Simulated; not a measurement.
```xyz
16
Lattice="0.0011 6.6232 6.6229 6.6217 0.0021 6.6219 6.6211 6.6217 0.0026" Properties=species:S:1:pos:R:3 pbc="T T T"
Cd    -0.0048    -0.0033    -0.0020
Cd     3.3096     3.3152     0.0012
Cd     3.3123     0.0011     3.3174
Cd     6.6210     3.3130     3.3134
Hg    -0.0061     3.3033     3.3028
Cd     3.3081     6.6188     3.3112
Cd     3.3053     3.3091     6.6198
Cd     6.6252     6.6241     6.6262
Te     1.6619     1.6453     1.6471
Te     4.9642     4.9659     1.6578
Te     4.9652     1.6576     4.9680
Te     8.2753     4.9684     4.9693
Te     1.6548     4.9684     4.9688
Te     4.9568     8.2690     4.9760
Te     4.9557     4.9738     8.2696
Te     8.2758     8.2788     8.2816
```

The mixing enthalpy is taken against the end members in the zinc blende type, relaxed in the same cell and mesh.

Levels used, each named beside its values: PBE (plane waves to 420 eV, PAW); PBE with spin-orbit coupling (plane waves to 420 eV, PAW). Geometries and values that name no level are of the first. Values not marked SOC have no spin–orbit coupling. Its k-point mesh 4×4×4, Fermi–Dirac width 0.01 eV.

Question: Give the composition and order of this alloy cell, and its volume, bond lengths, mixing enthalpy and gap.

Answer: A 16-atom cell of (Cd,Hg)Te started in the zinc blende structure, site fractions Cd 0.875, Hg 0.125, short-range order -0.14 among the nearest mixed sites of the first mixed sublattice (0 is random, a negative value favours unlike neighbours), space group Cm at the end, which only reflects small displacements left by the relaxation (the ideal arrangement, one Hg in this cell, has F-43m).
The volume per atom comes out as 36.28 Å³ and the Cd–Te bonds (within 1.22 times the sum of covalent radii) is 2.865 Å on average, from 2.864 to 2.867 (28). The Hg–Te bonds (within 1.22 times the sum of covalent radii) comes out as 2.878 Å on average, from 2.876 to 2.882 (4), the mixing enthalpy per site of the mixed sublattice is 3 meV and the departure of the mean lattice parameter from Vegard's line is under 0.15 %, inside the noise of the relaxations. The PBE gap over the mesh and listed points off it comes out as 0.34 eV and the PBE+SOC gap over the mesh and listed points off it is 0.08 eV.
